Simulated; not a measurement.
Functionals compared on the (111) surface of tetragonal SrTiO3 (indexed on the tetragonal cell, so not the polar (111) face of the cubic perovskite) in its 1x1 cell (cut with top plane 2 O + 2 Sr, bottom plane 2 O + 2 Sr), relaxed from an ideal cut (the real face may reconstruct), outermost plane spacing 0.73 Å in the ideal cut (one of several cuts of this face), with 2 Sr, 2 O a cell over the bulk's ratio, in the program (plane waves, PAW). The structure was relaxed with PBE; the other rows are single points on it. Cutoff 420 eV (500 eV for r2SCAN).

Set-up: 64 atoms, O38Sr14Ti12, 10.6 Å thick at the start; mesh 4x3x1; 0.025 eV smearing; dipole correction on; all atoms relaxed; held to the part of the start's symmetry that mesh and held atoms allow; no spin, no spin-orbit, no U. These notes are the PBE run's.

```
functional  gap of the slab on its k-mesh (eV)  highest filled level below the top vacuum level (eV)          rough cost of the single point
----------  ----------------------------------  ----------------------------------------------------  --------------------------------------
PBE                                       2.11                                                  4.35                                       –
LDA                                       2.03                                                  4.72  about 14 core-minutes (a rough figure)
PBEsol                                    2.08                                                  4.41            very roughly 11 core-minutes
RPBE                                      2.15                                                  4.19           around 9 core-minutes (rough)
r2SCAN                                     [?]                                                   [?]                 roughly 17 core-minutes
```

Problem. What belongs in the gaps?

Solution. 
- r2SCAN, gap of the slab on its k-mesh (eV): 2.47
- r2SCAN, highest filled level below the top vacuum level (eV): 4.56

The program is a first-principles code.
